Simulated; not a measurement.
The reference is Bi (space group R-3m, No. 166; a = 4.533 Å, c = 11.653 Å (hexagonal axes); relaxed with 0.1 eV smearing). Axes: x lies along a and z along c of the hexagonal cell.

Level of theory: PBE-D3(BJ)/PAW, scalar-relativistic without spin-orbit coupling, earlier PAW set.

Strains are applied to the cell and any free atomic positions relax; under biaxial strain the out-of-plane vector relaxes too.

One change was made to it. Results:

The shortest interatomic distance grows by 0.004 Å, from 3.093 Å to 3.097 Å; the energy hardly moves.

### Question
Which of these changes matches the shifts?
A) isotropic strain +5.10 %
B) biaxial strain +0.33 %, plane normal [001], relaxed out of plane
C) uniaxial strain ε_xx = −3.93 %
D) uniaxial strain ε_yy = −1.05 %

### Answer
B, biaxial strain +0.33 %, plane normal [001], relaxed out of plane. For comparison, the shortest interatomic distance in the other runs: uniaxial strain ε_xx = −3.93 % gives 3.057 Å; uniaxial strain ε_yy = −1.05 % gives 3.087 Å; isotropic strain +5.10 % gives 3.161 Å.

Stability against distortions was not tested.
